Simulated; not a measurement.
## TlCl, response to strain

Base system: TlCl in the CsCl type structure (space group Pm-3m, No. 221).

```yaml
crystal:
  lattice:
    - [3.90007, 0.00000, 0.00000]
    - [0.00000, 3.90007, 0.00000]
    - [0.00000, 0.00000, 3.90007]
  atoms:
    - { symbol: Tl, position: [0.00000, 0.00000, 0.00000] }
    - { symbol: Cl, position: [0.50000, 0.50000, 0.50000] }
```

Cartesian axes are those of the cell as printed.

Strains are applied to the cell and any free atomic positions relax; under biaxial strain the out-of-plane vector relaxes too.

The values are results of DFT with PBE, PAW potentials and a 420 eV plane-wave cutoff, scalar-relativistic without spin-orbit coupling, not measurements.

Notes on the quantities. energy relative to the base: free energy F; pressure: mean of the normal stresses, compression positive.

| variant | band gap | out-of-plane strain | energy relative to the base | pressure |
|---|---|---|---|---|
| base | 2.20 eV | – | 0 meV/atom | 0.00 GPa |
| biaxial strain −2.50 %, plane normal [111], relaxed out of plane | 2.15 eV | +4.39 % | +2.5 meV/atom | 0.32 GPa |
| biaxial strain −2.08 %, plane normal [111], relaxed out of plane | 2.16 eV | +3.42 % | +1.8 meV/atom | 0.29 GPa |
| biaxial strain −1.25 %, plane normal [111], relaxed out of plane | 2.18 eV | +1.82 % | +0.7 meV/atom | 0.19 GPa |
| biaxial strain −0.83 %, plane normal [111], relaxed out of plane | 2.18 eV | +1.11 % | +0.3 meV/atom | 0.13 GPa |
| biaxial strain +0.42 %, plane normal [111], relaxed out of plane | 2.20 eV | -0.53 % | +0.1 meV/atom | -0.07 GPa |
| biaxial strain +0.83 %, plane normal [111], relaxed out of plane | 2.21 eV | -1.01 % | +0.3 meV/atom | -0.13 GPa |
| biaxial strain +1.67 %, plane normal [111], relaxed out of plane | 2.22 eV | -1.83 % | +1.3 meV/atom | -0.27 GPa |
| biaxial strain +2.08 %, plane normal [111], relaxed out of plane | 2.23 eV | -2.20 % | +1.9 meV/atom | -0.34 GPa |
| biaxial strain +2.50 %, plane normal [111], relaxed out of plane | 2.23 eV | -2.56 % | +2.8 meV/atom | -0.40 GPa |

Spin-orbit coupling, missing from the scalar runs, can matter with Tl. Gaps are Kohn–Sham eigenvalue differences; semilocal functionals usually give less than the measured gap. Stability against distortions was not tested.
